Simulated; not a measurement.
The parent structure is ZnGeP$_{2}$ in the chalcopyrite structure (space group I-42d, No. 122; a = 5.500 Å, c = 10.845 Å). Axes: x, y, z lie along a, b, c of the conventional cell.

Method: PBE, PAW, cutoff 420 eV, no spin-orbit coupling.

Base values:

```
Item                             Result
-----------------------------  --------
Shortest interatomic distance   2.360 Å
Pressure                       0.00 GPa
```

Now apply this change: uniaxial strain ε_xx = −1.50 %, all other strain components held at zero; the atoms relax in the strained cell.

Q: Predict the new energy relative to the base, shortest interatomic distance and pressure.

A: The energy goes up by 1.8 meV/atom; the shortest interatomic distance drops by 0.0112 Å, from 2.360 Å to 2.348 Å; the pressure (mean of the normal stresses, compression positive) goes from zero to 1.16 GPa.

No phonon test of stability was made.
